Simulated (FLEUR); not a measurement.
FLEUR run on HgS (P3_221, 6 atoms in the cell): self-consistent single point.

Method of the run: PBE, all-electron FLAPW (FLEUR), scalar-relativistic valence.

The change in words: lattice scaled by 0.98. Reference geometry:
```yaml
crystal:
  lattice:
    - [4.43071, 0.00000, 0.00000]
    - [-2.21536, 3.83711, 0.00000]
    - [0.00000, 0.00000, 9.74559]
  atoms:
    - { symbol: Hg, position: [0.24155, 0.00000, 0.66667] }
    - { symbol: Hg, position: [0.00000, 0.24155, 0.33333] }
    - { symbol: Hg, position: [0.75845, 0.75845, 0.00000] }
    - { symbol: S, position: [0.54349, 0.00000, 0.16667] }
    - { symbol: S, position: [0.00000, 0.54349, 0.83333] }
    - { symbol: S, position: [0.45651, 0.45651, 0.50000] }
```

Reference input (self-consistent single point, DFT, PBE, all-electron FLAPW (FLEUR), scalar-relativistic valence): Kmax = 4 1/bohr; GmaxXC = 12 1/bohr; xcFunctional = pbe; jspins = 1; l_soc = F; mode = hist; fermiSmearingEnergy = 0.0001 Htr; mesh (inpgen div1-3) = 5 5 2; inpgen gamma flag = true; Gmax = 12 1/bohr; numbands = 0; maxIterBroyd = 15. This run's input differs from it in these lines:

```diff
@@ -3,5 +3,5 @@
 &input film=f /
-4.4307097594 0.0000000558 0.0000000000
--2.2153549280 3.8371071805 0.0000000000
-0.0000000000 0.0000000000 9.7455900000
+4.3420957450 0.0000000592 0.0000000000
+-2.1710479237 3.7603651912 0.0000000000
+0.0000000000 0.0000000000 9.5506780000
 1.8897261246
@@ -47,5 +47,5 @@
          <bravaisMatrix>
-            <row-1>    8.3728279828583592     0.0000001054467178     0.0000000000000000</row-1>
-            <row-2>   -4.1864140827029521     7.2510816818810975     0.0000000000000000</row-2>
-            <row-3>    0.0000000000000000     0.0000000000000000    18.4164960226405121</row-3>
+            <row-1>    8.2053717648409989     0.0000001118717866     0.0000000000000000</row-1>
+            <row-2>   -4.1026859791744776     7.1060603398471134     0.0000000000000000</row-2>
+            <row-3>    0.0000000000000000     0.0000000000000000    18.0481657242424767</row-3>
          </bravaisMatrix>
```

Log, with long lists cut:

```
 Iteration:     1   Distance:      12.30605572 me/bohr^3
 Iteration:     2   Distance:      11.09765806 me/bohr^3
 Iteration:     3   Distance:       5.75082791 me/bohr^3
 Iteration:     4   Distance:       2.33914023 me/bohr^3
 Iteration:     5   Distance:       1.39134859 me/bohr^3
   [... 10 lines left out ...]
 Iteration:    16   Distance:       0.00006162 me/bohr^3
 Iteration:    17   Distance:       0.00003057 me/bohr^3
 Iteration:    18   Distance:       0.00001058 me/bohr^3
 Iteration:    19   Distance:       0.00000226 me/bohr^3
 Reset of history
 Run finished successfully
 Stop message:
   Structural relaxation: new displacements generated

[file out, last iteration]
             iter=     20
[...]
          total density-effective poten   -1.0630572289E+05
          total charge density-energy d   -1.1980655418E+03
 Updated energy parameters for spin:           1
[...]
 fermi energy and band-weighting factors:

[...]
FERMIE:
          first approx. to ef    (T=0)  :   0.144966 htr   (energy of the highest occ. eigenvalue)
          number of occ. states  (T=0)  :        360
          first approx. to seigv (T=0)  : -41.716317 htr
          sum of weights of occ. states :  36.000000
          sum of semicore charge        :   0.000000 e
FERHIS:  Fermi-Energy by histogram:
          bandgap                     :   0.070144 htr
   [... lines left out ...]
          charge neutrality (T=0)     :   0.000000    (zero if the highest occ. eigenvalue is "entirely" occupied)
 Direct bandgap for spin            1 :    7.0857680139486540E-002  Htr
 ---->    free energy=                    -60183.0981823126 htr
   [... lines left out ...]
      extrapolation for T->0
 ---->    total electron energy=          -60183.0981823126 htr
 ***** TOTAL FORCES ON ATOMS *****
 TOTAL FORCE FOR ATOM TYPE=  1  X=  1.982   Y=  0.000   Z= -6.016
                       FX_TOT= 0.000408 FY_TOT= 0.000000 FZ_TOT= 0.000000
 TOTAL FORCE FOR ATOM TYPE=  2  X= -3.746   Y=  0.000   Z=  3.008
                       FX_TOT=-0.009675 FY_TOT= 0.000000 FZ_TOT= 0.000000
```

The run converged in 19 iterations. FLEUR gives forces in its relaxation mode, with a further iteration, so its stop message speaks of a relaxation. Against the reference run the free energy goes up by 10.1 meV/atom and the gap on the mesh goes from 1.693 to 1.909 eV.

The starting cell comes from a database of computed structures (which also holds hypothetical and non-ambient phases and stackings), without a prior relaxation at this level. For this run, on top of that: lattice scaled by 0.98. Spin-orbit coupling is off. Values depend on the basis (sphere radii, cutoffs, local orbitals), which need not be converged.

Cost on one core of a shared machine: roughly 7 min.
